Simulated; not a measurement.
Start from HfO2 in the fluorite structure (space group Fm-3m, No. 225; a = 5.058 Å). Axes: x, y, z lie along the cube axes.

All numbers come from r2SCAN (PAW, no SOC).

Before the change:

```
Property                            Value
-----------------------------  ----------
Shortest interatomic distance  4.139 bohr
Band gap                          4.30 eV
```

One thing is altered: the cell is stretched by 3.74 % along y with no lateral relaxation, atoms relaxed at fixed cell.

**Question.** How does this affect the energy relative to the base?

**Answer.** The energy goes up by 27 meV/atom.

**Question.** Estimate the effect on the shortest interatomic distance.

**Answer.** The shortest interatomic distance grows by 0.052 bohr, from 4.139 bohr to 4.191 bohr.

**Question.** How does this affect the stress?

**Answer.** The stress (xx, yy, zz, yz, xz, xy; compression positive) amounts to (-3.37, -20.73, -3.37, 0.00, 0.00, 0.00) GPa.

**Question.** What does the calculation give for the band gap after the change?

**Answer.** The band gap shrinks by 0.376 eV to 3.93 eV.

Spin-orbit coupling, missing from the scalar runs, can matter with Hf. Only the stretched cell carries an imposed strain; the base cell is relaxed to almost zero stress. No phonon test of stability was made. This is not the structure that HfO2 has at room temperature and ambient pressure.
